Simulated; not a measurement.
CdS under load (space group P6_3mc), the program with PBE with spin-orbit coupling, rigid bands. Condition of this run: hydrostatic pressure of 3.2 GPa (compression positive) (the target of the relaxation). Band gap 1.33 eV, N_c = 1.45e18 cm⁻³ and N_v = 4.27e19 cm⁻³ at 300 K, conductivity masses along z (a = (4.06, 0.00, 0.00) Å; b = (-2.03, 3.51, 0.00) Å; c = (0.00, 0.00, 6.61) Å) of 0.145 mₑ (electrons) and 1.47 mₑ (holes). Take k_BT = 0.02585 eV.

Q: Find the intrinsic carrier density and the intrinsic Fermi level.

A: n_i = √(N_c N_v) exp(−E_g/2k_BT) = 7.87e18 × exp(−25.72) = 5.3e7 cm⁻³. The level lies (k_BT/2) ln(N_v/N_c) = 44 meV from mid-gap (positive towards the conduction band). Each 0.1 eV added to the gap lowers n_i by a factor of 6.9.

Q: What thermal injection velocity √(2k_BT/πm) limits a ballistic channel along the direction named?

A: 1.41e7 cm/s for electrons and 4.44e6 cm/s for holes, a ratio of √(m_h/m_e) = 3.18, for dilute carriers.

Rigid bands with the computed gap; masses take one relaxation time for all states. Geometry: cell and atoms relaxed with PBEsol, kept in the wurtzite structure, though bulk CdS turns to rocksalt at about this pressure.
